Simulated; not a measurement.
Relaxation of the outer planes of the (0001) surface of WC-type WN in its 1x1 cell (cut with top plane W, bottom plane W), outermost plane spacing 1.45 Å in the ideal cut (one of several cuts of this face), with 1 W a cell over the bulk's ratio.

Calculation: PBE (plane waves to 420 eV, PAW).

Set-up: 9 atoms, N4W5, 11.6 Å thick at the start; mesh 15x15x1; 0.1 eV smearing; dipole correction on; all atoms relaxed; held to the start's symmetry, so lower structures may exist; no spin, no spin-orbit, no U.

| plane | atoms | bulk spacing to the next (Å) | relaxed spacing (Å) | change (%) | rumpling (Å) |
|---|---|---|---|---|---|
| 1 | W | 1.451 | ? | ? | 0.00 |
| 2 | N | 1.451 | 1.433 | -1.3 | 0.00 |

Question: Complete the blanks.

Answer: 
- 1, relaxed spacing (Å): 1.405
- 1, change (%): -3.2
